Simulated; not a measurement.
**Cost and accuracy: intrinsic stacking-fault energy of Ag 3C with intrinsic stacking, 8 layers, by k-point mesh**

Single points on one relaxed geometry. Cost is the processor time of all runs that the value needs, as a ratio to the cheapest row; the runs were made on one class of machine, shared with other work, so the ratios are rough and given to one figure. Meshes are listed for each cell used.

Method: PBE (plane waves to 420 eV, PAW). No spin–orbit coupling.

Settings tried: 9×9×5, 9×9×2, width 0.05 eV; 9×9×5, 9×9×2, width 0.2 eV; 9×9×5, 9×9×2, width 0.1 eV; 12×12×7, 12×12×3, width 0.2 eV; 12×12×7, 12×12×3, width 0.05 eV; 12×12×7, 12×12×3, width 0.1 eV; 15×15×9, 15×15×3, width 0.2 eV; 15×15×9, 15×15×3, width 0.1 eV; 15×15×9, 15×15×3, width 0.05 eV; 21×21×12, 21×21×5, width 0.05 eV; 21×21×12, 21×21×5, width 0.2 eV; 21×21×12, 21×21×5, width 0.1 eV; 27×27×16, 27×27×6, width 0.1 eV; 27×27×16, 27×27×6, width 0.2 eV; 27×27×16, 27×27×6, width 0.05 eV; 33×33×20, 33×33×7, width 0.1 eV; 33×33×20, 33×33×7, width 0.05 eV; 33×33×20, 33×33×7, width 0.2 eV. The reference row is 33×33×20, 33×33×7, width 0.1 eV, with 18 mJ/m².

Estimate the value and relative cost of each setting, and say which suffices for 10 mJ/m².


| setting | relative cost | intrinsic stacking-fault energy (mJ/m²) |
|---|---|---|
| 9×9×5, 9×9×2, width 0.05 eV | 1 | -97 |
| 9×9×5, 9×9×2, width 0.2 eV | 1 | -72 |
| 9×9×5, 9×9×2, width 0.1 eV | 1 | -101 |
| 12×12×7, 12×12×3, width 0.2 eV | 2 | 16 |
| 12×12×7, 12×12×3, width 0.05 eV | 2 | 11 |
| 12×12×7, 12×12×3, width 0.1 eV | 2 | 12 |
| 15×15×9, 15×15×3, width 0.2 eV | 3 | 14 |
| 15×15×9, 15×15×3, width 0.1 eV | 3 | 11 |
| 15×15×9, 15×15×3, width 0.05 eV | 3 | 11 |
| 21×21×12, 21×21×5, width 0.05 eV | 9 | 15 |
| 21×21×12, 21×21×5, width 0.2 eV | 10 | 16 |
| 21×21×12, 21×21×5, width 0.1 eV | 10 | 17 |
| 27×27×16, 27×27×6, width 0.1 eV | 20 | 18 |
| 27×27×16, 27×27×6, width 0.2 eV | 20 | 17 |
| 27×27×16, 27×27×6, width 0.05 eV | 20 | 18 |
| 33×33×20, 33×33×7, width 0.1 eV | 30 | 18 |
| 33×33×20, 33×33×7, width 0.05 eV | 30 | 18 |
| 33×33×20, 33×33×7, width 0.2 eV | 40 | 17 |

Every row stays within 10 mJ/m² of the reference from 12×12×7, 12×12×3, width 0.2 eV on (miss -2 mJ/m²), at a relative cost of 2 against 30. With nothing dearer than 15×15×9, 15×15×3, width 0.05 eV allowed, 12×12×7, 12×12×3, width 0.2 eV comes closest, missing by -2 mJ/m².
